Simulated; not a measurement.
Starting structure for the (113) surface of silicon, 1 pair of surface atoms bonded, B on one of 4 surface atoms (three bonds, no cap there), H on every dangling bond elsewhere (bottom of the slab: built like the top, H on every dangling bond, free).

```yaml
crystal:
  lattice:
    - [7.73575, 0.00000, 0.00000]
    - [1.93394, 6.41414, 0.00000]
    - [0.00000, 0.00000, 32.50000]
  atoms:
    - { symbol: Si, position: [0.10077, 0.00000, 0.29067] }
    - { symbol: Si, position: [0.39923, 0.00000, 0.29067] }
    - { symbol: Si, position: [0.40909, 0.36364, 0.30336] }
    - { symbol: Si, position: [0.90909, 0.36364, 0.30336] }
    - { symbol: Si, position: [0.13636, 0.45455, 0.34142] }
    - { symbol: Si, position: [0.63636, 0.45455, 0.34142] }
    - { symbol: Si, position: [0.54545, 0.81818, 0.35410] }
    - { symbol: Si, position: [0.04545, 0.81818, 0.35410] }
    - { symbol: Si, position: [0.27273, 0.90909, 0.39216] }
    - { symbol: Si, position: [0.77273, 0.90909, 0.39216] }
    - { symbol: Si, position: [0.68182, 0.27273, 0.40485] }
    - { symbol: Si, position: [0.18182, 0.27273, 0.40485] }
    - { symbol: Si, position: [0.40909, 0.36364, 0.44291] }
    - { symbol: Si, position: [0.90909, 0.36364, 0.44291] }
    - { symbol: Si, position: [0.81818, 0.72727, 0.45560] }
    - { symbol: Si, position: [0.31818, 0.72727, 0.45560] }
    - { symbol: Si, position: [0.54545, 0.81818, 0.49366] }
    - { symbol: Si, position: [0.04545, 0.81818, 0.49366] }
    - { symbol: Si, position: [0.95455, 0.18182, 0.50634] }
    - { symbol: Si, position: [0.45455, 0.18182, 0.50634] }
    - { symbol: Si, position: [0.68182, 0.27273, 0.54440] }
    - { symbol: Si, position: [0.18182, 0.27273, 0.54440] }
    - { symbol: Si, position: [0.09091, 0.63636, 0.55709] }
    - { symbol: Si, position: [0.59091, 0.63636, 0.55709] }
    - { symbol: Si, position: [0.81818, 0.72727, 0.59515] }
    - { symbol: Si, position: [0.31818, 0.72727, 0.59515] }
    - { symbol: Si, position: [0.22727, 0.09091, 0.60784] }
    - { symbol: Si, position: [0.72727, 0.09091, 0.60784] }
    - { symbol: Si, position: [0.95455, 0.18182, 0.64590] }
    - { symbol: Si, position: [0.45455, 0.18182, 0.64590] }
    - { symbol: Si, position: [0.36364, 0.54545, 0.65858] }
    - { symbol: Si, position: [0.86364, 0.54545, 0.65858] }
    - { symbol: B, position: [0.09091, 0.63636, 0.69664] }
    - { symbol: Si, position: [0.59091, 0.63636, 0.69664] }
    - { symbol: Si, position: [0.39923, 0.00000, 0.70933] }
    - { symbol: Si, position: [0.10077, 0.00000, 0.70933] }
    - { symbol: H, position: [0.06183, 0.93987, 0.24862] }
    - { symbol: H, position: [0.46823, 0.93987, 0.24862] }
    - { symbol: H, position: [0.38069, 0.47724, 0.26372] }
    - { symbol: H, position: [0.88069, 0.47724, 0.26372] }
    - { symbol: H, position: [0.61931, 0.52276, 0.73628] }
    - { symbol: H, position: [0.43817, 0.06013, 0.75138] }
    - { symbol: H, position: [0.03177, 0.06013, 0.75138] }
```

These are PBE (plane waves to 420 eV, PAW) values and carry that method's errors.

Slab: 43 atoms, 16.3 Å thick at the start with caps and adatoms; k 4x5x1, smearing 0.025 eV, dipole-corrected; 4 atoms held, the rest relaxed; no symmetry held; no spin, no spin-orbit, no U. Held atoms (counted from 1): 17, 18, 19, 20.

Problem. Which atoms move most when this structure relaxes, how far, and what energy is gained?

Solution. the energy falls by 2.87 eV; 1 B–Si bonds formed. It is one candidate, not shown to be the stable structure of the face. Moves over a fifth of the largest (Å, atoms counted from 1):

```json
[
 {"atom": "B33", "Δx": "0.13", "Δy": "0.20", "Δz": "-0.60"},
 {"atom": "H43", "Δx": "-0.33", "Δy": "-0.31", "Δz": "-0.37"},
 {"atom": "Si36", "Δx": "-0.11", "Δy": "-0.31", "Δz": "-0.31"},
 {"atom": "H37", "Δx": "-0.20", "Δy": "-0.16", "Δz": "0.25"},
 {"atom": "H42", "Δx": "0.03", "Δy": "0.14", "Δz": "-0.27"},
 {"atom": "H38", "Δx": "0.13", "Δy": "-0.17", "Δz": "0.20"},
 {"atom": "Si32", "Δx": "0.20", "Δy": "0.08", "Δz": "0.12"},
 {"atom": "Si35", "Δx": "0.00", "Δy": "-0.11", "Δz": "-0.18"},
 {"atom": "Si1", "Δx": "-0.07", "Δy": "0.06", "Δz": "0.15"},
 {"atom": "Si2", "Δx": "0.04", "Δy": "0.03", "Δz": "0.13"}
]
```

Path of the relaxation:

| step | E − E_final (eV) | largest force component (eV/Å) |
|---|---|---|
| 1 | 2.871 | 2.812 |
| 2 | 1.358 | 1.836 |
| 3 | 0.371 | 0.783 |
| 4 | 0.093 | 0.264 |
| 5 | 0.011 | 0.128 |
| 6 | 0.001 | 0.045 |
| 7 | 0.000 | 0.018 |
